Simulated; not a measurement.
Functionals compared on F on the 1x1 (001) surface of TiAl3 (cut with top plane 2 Al), one in a 2x2 cell, started at the site 'top Al', in the program (plane waves, PAW). The structure was relaxed with PBE; the other rows are single points on it, each with its references at the same level. Cutoff 420 eV (500 eV for r2SCAN).

Model: 41-atom slab, 8.4 Å thick at the start under the adsorbate (thin: gaps and levels are the slab's own), 4x4x1 mesh, Fermi-Dirac 0.1 eV, dipole correction, 16 atoms held, the rest relaxed; start symmetry kept, larger cells not searched; no spin, no spin-orbit, no U, no dispersion correction. At the end it is bonded to Al. In PBE this state lies 0.07 eV over the lowest of the starts that converged ('bridge Al-Al (span 2.7 Å)'). These notes are the PBE run's. Adsorption energies are against ½ F2(g). A negative adsorption energy means that the adsorbate is more stable on the surface than in its reference.

```csv
functional,adsorption energy (eV),work function of the top face (eV),change of the work function (eV),rough cost of the single point
PBE,-4.12,4.97,0.71,–
RPBE,(withheld),(withheld),(withheld),very roughly 2.5 core-minutes
r2SCAN,-4.38,5.02,0.74,about 6 core-minutes (a rough figure)
```

Task: Complete the blanks.

Result: 
- RPBE, adsorption energy (eV): -4.01
- RPBE, work function of the top face (eV): 4.88
- RPBE, change of the work function (eV): 0.71

The program is a code for electronic structure.
